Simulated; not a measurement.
Start of a relaxation of Mg-slab on WSe2 (a run towards one local minimum of the spacing) (WSe2 trigonal-prismatic (1H); layers strained to one cell):

```yaml
crystal:
  lattice:
    - [5.69061, 0.00000, 0.00000]
    - [-2.84531, 4.92822, 0.00000]
    - [0.00000, 0.00000, 31.94000]
  atoms:
    - { symbol: Se, position: [0.33333, 0.00000, 0.28178] }
    - { symbol: Se, position: [0.66667, 0.66667, 0.28178] }
    - { symbol: Se, position: [0.00000, 0.33333, 0.28178] }
    - { symbol: W, position: [0.33333, 0.33333, 0.33438] }
    - { symbol: W, position: [0.66667, 0.00000, 0.33438] }
    - { symbol: W, position: [0.00000, 0.66667, 0.33438] }
    - { symbol: Se, position: [0.33333, 0.00000, 0.38698] }
    - { symbol: Se, position: [0.66667, 0.66667, 0.38698] }
    - { symbol: Se, position: [0.00000, 0.33333, 0.38698] }
    - { symbol: Mg, position: [0.66667, 0.33333, 0.47777] }
    - { symbol: Mg, position: [0.00000, 0.00000, 0.47777] }
    - { symbol: Mg, position: [0.33333, 0.66667, 0.47777] }
    - { symbol: Mg, position: [0.66667, 0.00000, 0.55792] }
    - { symbol: Mg, position: [0.00000, 0.66667, 0.55792] }
    - { symbol: Mg, position: [0.33333, 0.33333, 0.55792] }
    - { symbol: Mg, position: [0.66667, 0.33333, 0.63807] }
    - { symbol: Mg, position: [0.00000, 0.00000, 0.63807] }
    - { symbol: Mg, position: [0.33333, 0.66667, 0.63807] }
    - { symbol: Mg, position: [0.66667, 0.00000, 0.71822] }
    - { symbol: Mg, position: [0.00000, 0.66667, 0.71822] }
    - { symbol: Mg, position: [0.33333, 0.33333, 0.71822] }
```

Calculation: PBE+D3(BJ) (plane waves to 420 eV, PAW). Scalar-relativistic, without spin–orbit coupling. Its k-point mesh 9×9×1, Fermi–Dirac width 0.05 eV. A dipole correction is on.

Held fixed: the whole cell; x and y of atoms 16, 17, 18, 19, 20, 21 are held; free forces relaxed under 0.012 eV/Å.

What does it relax into, and how much energy is released?

The energy falls by 0.187 eV, and the end has space group P3m1, which the start had and the run cannot lower; the largest move of an atom within the cell is 0.388 Å (Se7).

```yaml
crystal:
  lattice:
    - [5.69061, 0.00000, 0.00000]
    - [-2.84531, 4.92822, 0.00000]
    - [0.00000, 0.00000, 31.94000]
  atoms:
    - { symbol: Se, position: [0.33333, 0.00000, 0.29215] }
    - { symbol: Se, position: [0.66667, 0.66667, 0.29215] }
    - { symbol: Se, position: [0.00000, 0.33333, 0.29215] }
    - { symbol: W, position: [0.33333, 0.33333, 0.34476] }
    - { symbol: W, position: [0.66667, 0.00000, 0.34476] }
    - { symbol: W, position: [0.00000, 0.66667, 0.34476] }
    - { symbol: Se, position: [0.33333, 0.00000, 0.39914] }
    - { symbol: Se, position: [0.66667, 0.66667, 0.39914] }
    - { symbol: Se, position: [0.00000, 0.33333, 0.39914] }
    - { symbol: Mg, position: [0.66667, 0.33333, 0.47468] }
    - { symbol: Mg, position: [0.00000, 0.00000, 0.47468] }
    - { symbol: Mg, position: [0.33333, 0.66667, 0.47468] }
    - { symbol: Mg, position: [0.66667, 0.00000, 0.55030] }
    - { symbol: Mg, position: [0.00000, 0.66667, 0.55030] }
    - { symbol: Mg, position: [0.33333, 0.33333, 0.55030] }
    - { symbol: Mg, position: [0.66667, 0.33333, 0.62769] }
    - { symbol: Mg, position: [0.00000, 0.00000, 0.62769] }
    - { symbol: Mg, position: [0.33333, 0.66667, 0.62769] }
    - { symbol: Mg, position: [0.66667, 0.00000, 0.70639] }
    - { symbol: Mg, position: [0.00000, 0.66667, 0.70639] }
    - { symbol: Mg, position: [0.33333, 0.33333, 0.70639] }
```
